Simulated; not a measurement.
Ladder of methods for the magnetic moment of L1₂ (Cu3Au-type) Pt3Co

Reference value: 1.64 μB (measured, temperature not stated, Co site; as tabulated in Paudyal et al. (2004), arXiv:cond-mat/0312215).

Question: Put these levels in order of the magnetic moment that they give for L1₂ (Cu3Au-type) Pt3Co, smallest first: LDA, PBE0, PBEsol.

Answer: LDA (1.80 μB), PBEsol (1.92 μB), PBE0 (2.49 μB)

Unless a cell is named, each level is at its own relaxed cell (LDA 13.73, PBEsol 14.05, PBE0 14.62 Å³/atom).

Differences against the reference: LDA +0.16 μB, PBEsol +0.28 μB, PBE0 +0.85 μB.

Computed moments are spin moments: for ferromagnetic elements the cell's total per atom, else within a sphere about the site; measured ones can hold an orbital part. Other magnetic orders were not compared. Spin-polarised runs: PBE0 (parallel moments), PBEsol (parallel moments), LDA (parallel moments). Density-functional levels without +SOC have no spin–orbit coupling. Each level is taken at its own relaxed cell. Cutoffs and k meshes differ between the levels. The program's density-functional and Hartree–Fock values are scalar-relativistic unless marked +SOC, with PAW data made under PBE.

Differences are worked out from the printed values.
